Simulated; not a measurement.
Given:

Host crystal: tetragonal ZrO2, with a band gap (PBE, scalar-relativistic without spin-orbit coupling).

End structure of H on the 1x1 (101) surface of tetragonal ZrO2 (a metastable polymorph) (cut with top plane O), one in a 2x1 cell, started at the site 'over Zr at depth 1.0 Å':

```yaml
crystal:
  lattice:
    - [7.24210, 0.00000, 0.00000]
    - [0.00000, 6.40475, 0.00000]
    - [0.00000, 0.00000, 27.00000]
  atoms:
    - { symbol: O, position: [0.25000, 0.49467, 0.35904] }
    - { symbol: O, position: [0.75000, 0.49467, 0.35904] }
    - { symbol: O, position: [0.00000, 0.06303, 0.36570] }
    - { symbol: O, position: [0.50000, 0.06303, 0.36570] }
    - { symbol: Zr, position: [0.00000, 0.67594, 0.39502] }
    - { symbol: Zr, position: [0.50000, 0.67594, 0.39502] }
    - { symbol: Zr, position: [0.25000, 0.20095, 0.38846] }
    - { symbol: Zr, position: [0.75000, 0.20095, 0.38846] }
    - { symbol: O, position: [0.25000, 0.82368, 0.41356] }
    - { symbol: O, position: [0.75000, 0.82368, 0.41356] }
    - { symbol: O, position: [0.00000, 0.38992, 0.42596] }
    - { symbol: O, position: [0.50000, 0.38992, 0.42596] }
    - { symbol: O, position: [0.25000, 0.16448, 0.46710] }
    - { symbol: O, position: [0.75000, 0.16448, 0.46710] }
    - { symbol: O, position: [0.00000, 0.72735, 0.47622] }
    - { symbol: O, position: [0.50000, 0.72735, 0.47622] }
    - { symbol: Zr, position: [0.00113, 0.35281, 0.50298] }
    - { symbol: Zr, position: [0.49887, 0.35281, 0.50298] }
    - { symbol: Zr, position: [0.25000, 0.86924, 0.49714] }
    - { symbol: Zr, position: [0.75000, 0.87078, 0.49690] }
    - { symbol: O, position: [0.25000, 0.49508, 0.52293] }
    - { symbol: O, position: [0.75000, 0.49366, 0.52411] }
    - { symbol: O, position: [0.00074, 0.05806, 0.53300] }
    - { symbol: O, position: [0.49926, 0.05806, 0.53300] }
    - { symbol: O, position: [0.25000, 0.83033, 0.57448] }
    - { symbol: O, position: [0.75000, 0.83268, 0.57407] }
    - { symbol: O, position: [0.00142, 0.39936, 0.58684] }
    - { symbol: O, position: [0.49858, 0.39936, 0.58684] }
    - { symbol: Zr, position: [0.99971, 0.02427, 0.61129] }
    - { symbol: Zr, position: [0.50029, 0.02427, 0.61129] }
    - { symbol: Zr, position: [0.25000, 0.54627, 0.60647] }
    - { symbol: Zr, position: [0.75000, 0.54540, 0.60508] }
    - { symbol: O, position: [0.25000, 0.15772, 0.63426] }
    - { symbol: O, position: [0.75000, 0.16344, 0.63389] }
    - { symbol: O, position: [0.99537, 0.73039, 0.64145] }
    - { symbol: O, position: [0.50463, 0.73039, 0.64145] }
    - { symbol: H, position: [0.25000, 0.60790, 0.68704] }
```

Slab: 37 atoms, 7.6 Å thick at the start under the adsorbate (thin: gaps and levels are the slab's own); k 2x3x1, smearing 0.01 eV, dipole-corrected; single point; on the structure that PBE left under its start's symmetry; spin-polarised, ending with about 1.0 μB a cell; orders that need a larger cell were not tried, no spin-orbit, no U, no dispersion correction. The program's check for a lower electronic state was not made. It is one chosen start, not shown to be the lowest state of the adsorbate.

A negative adsorption energy means that the adsorbate is more stable on the surface than in its reference.

### Question
What is the computed adsorption energy against ½ H2(g) at the same level (unnamed code with HSE06, at the PBE geometry and the start's symmetry)?

### Answer
2.23 eV

### Question
Give the change of the step from the bottom to the top vacuum level, against the clean slab at the level HSE06, at the PBE geometry and the start's symmetry.

### Answer
-0.11 eV
